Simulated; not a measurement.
## What uniaxial strain ε_zz = +1.00 % does to HgTe

Base system: HgTe in the zinc blende structure (space group F-43m, No. 216; a = 6.435 Å). Axes: x, y, z lie along the cube axes.

Perturbation: uniaxial strain ε_zz = +1.00 %, all other strain components held at zero; the atoms relax in the strained cell.

Level of theory: plane-wave PAW DFT at the LDA level (unnamed code 420 eV), no spin-orbit coupling. k-mesh 9×9×9 (Γ-centred); smearing 0.05 eV (Fermi–Dirac).

- Volume per atom: 33.64 Å³ (base 33.31 Å³)
- Shortest interatomic distance: 2.796 Å (base 2.786 Å)
- Energy relative to the base (free energy F): +0.6 meV/atom
- Pressure (mean of the normal stresses, compression positive): -0.5 GPa (base 0.0 GPa)
- Band gap: zero (base zero)
- Stress (xx, yy, zz, yz, xz, xy; compression positive): (-0.4, -0.4, -0.6, 0.0, 0.0, 0.0) GPa (rough)

Final structure:

```xyz
2
Lattice="0.0000 3.2175 3.2497 3.2175 0.0000 3.2497 3.2175 3.2175 0.0000" Properties=species:S:1:pos:R:3 pbc="T T T"
Hg     0.0000     0.0000     0.0000
Te     1.6087     1.6087     1.6248
```

A case with no gap was solved on a k-mesh chosen for an insulator, which is coarse for it. Without a gap, meshes like the base's 9×9×9 leave anisotropic stresses uncertain by several tenths of a GPa, and small strain energies with them. Spin-orbit coupling, missing from the scalar runs, can matter with Hg and Te. Whether these cells are dynamically stable was not tested. The final runs are not spin-polarised. The zero gap of unstrained HgTe is a property of the material, not just of the functional: it is a semimetal with an inverted band order.
